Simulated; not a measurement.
Pt on the 1x1 (111) surface of fcc Pt, one in a 2x2 cell, started at the site 'bridge Pt-Pt (span 2.8 Å)'

Computed with PBE (plane waves to 420 eV, PAW).

Model: 17-atom slab, 6.9 Å thick at the start under the adsorbate (thin: gaps and levels are the slab's own), 6x6x1 mesh, Fermi-Dirac 0.1 eV, dipole correction, 8 atoms held, the rest relaxed; start symmetry kept, larger cells not searched; spin-polarised, no spin-orbit, no U, no dispersion correction. The starting moment vanished. At the end it is bonded to 3 Pt. In PBE it is, or lies within 0.03 eV of, the lowest of the starts that converged.

The adsorption energy against an atom of fcc Pt is 1.26 eV and the work function of the top face is 4.51 eV. The change of the work function is -1.16 eV and the change of the step from the bottom to the top vacuum level, against the clean slab is -1.15 eV. The energy released by relaxation is 0.96 eV and the height of the binding atom over the mean of the host atoms within 0.3 Å of the top one is 1.979 Å. The magnetic moment of the cell comes out as 0.00 μB, the nearest host atoms of the binding atom is Pt at 2.58 Å, Pt at 2.58 Å, Pt at 2.58 Å and the largest move of a host atom comes out as 0.08 Å. The note is in the relaxation the adsorbate left its starting site by 0.8 Å and the cost is roughly 50 core-minutes.

A negative adsorption energy means that the adsorbate is more stable on the surface than in its reference.
